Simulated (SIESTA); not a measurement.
## Short convergence ladders for a (100) slab of HfN (cut from a parent of space group no. 225; 8 atoms in the cell)

```xyz
8
Lattice="3.1801 0.0000 0.0000 -3.1801 3.1801 0.0000 0.0000 0.0000 20.7460" Properties=species:S:1:pos:R:3 pbc="T T T"
Hf     0.0000     0.0000     9.2487
Hf    -1.5901     1.5901     7.0000
Hf     0.0000     0.0000    13.7460
Hf    -1.5901     1.5901    11.4974
N      0.0000     0.0000     7.0000
N     -1.5901     1.5901     9.2487
N      0.0000     0.0000    11.4974
N     -1.5901     1.5901    13.7460
```

Base method: GGA PBEsol, numerical atomic orbitals DZP, PseudoDojo PBEsol standard norm-conserving potentials (rewritten from UPF to PSML) (SIESTA).

Base settings: XC.functional = GGA; XC.authors = PBEsol; potentials = PseudoDojo PBEsol standard; PAO.BasisSize = DZP; PAO.EnergyShift = 0.01 Ry; MeshCutoff = 350 Ry; kgrid.MonkhorstPack = 7 7 1; OccupationFunction = FD; ElectronicTemperature = 100 meV; MaxSCFIterations = 150.

Core times come from one kind of shared machine, to one figure; runs under 30 s give none.

**The vacuum**

The k-mesh stays at the base's, so the ladder's end is converged at best in this setting alone.

Only quantities that move along the ladder and can be compared are tabulated; forces are left out, as grid noise moves with the cell.

```csv
vacuum between outermost atoms (Å),free energy less the last step's (meV/atom),core time / last (rough)
3.0,-153.31,0.7
5.0,-44.37,1
7.0,-0.03,0.6
10.0,0.05,0.7
14.0,0.00,1
30.0,0.00,1
```

Smallest vacuum between outermost atoms (Å) that holds the free energy within 0.5 meV/atom of the last step, with all finer ones: 7.0; the step before is off by 44 meV/atom.

**The cutoff of the real-space grid**

The k-mesh stays at the base's, so the ladder's end is converged at best in this setting alone.

Only quantities that move along the ladder and can be compared are tabulated.

| MeshCutoff | free energy less the last step's (meV/atom) | largest difference of a force vector from the last step's (eV/Å) | core time / last (rough) |
|---|---|---|---|
| 175 Ry (197 Ry used) | -1.37 | 0.008 | 0.2 |
| 210 Ry (256 Ry used) | -0.83 | 0.004 | 0.2 |
| 245 Ry (247 Ry used) | -1.34 | 0.007 | 0.2 |
| 350 Ry (394 Ry used) | -0.17 | 0.003 | 0.3 |
| 420 Ry (491 Ry used) | -0.14 | 0.001 | 0.5 |
| 700 Ry (815 Ry used) | 0.00 | 0.000 | 1 |

Coarsest MeshCutoff that holds the free energy within 0.5 meV/atom of the last step, with all finer ones: 350 Ry (394 Ry used), at about 0.3 of the last step's time; the step before is off by 1.3 meV/atom.

On the base run: the starting cell has typed, rounded lattice constants, without a prior relaxation at this level. The slab is cut from that crystal, and its faces are unrelaxed. Its lattice was rescaled by up to half a per cent. Spin polarisation is off, though cut faces can carry moments; the slab shows no gap. Values carry the incompleteness of an atom-centred basis. In the base run, forces exceed 1 eV/Å.
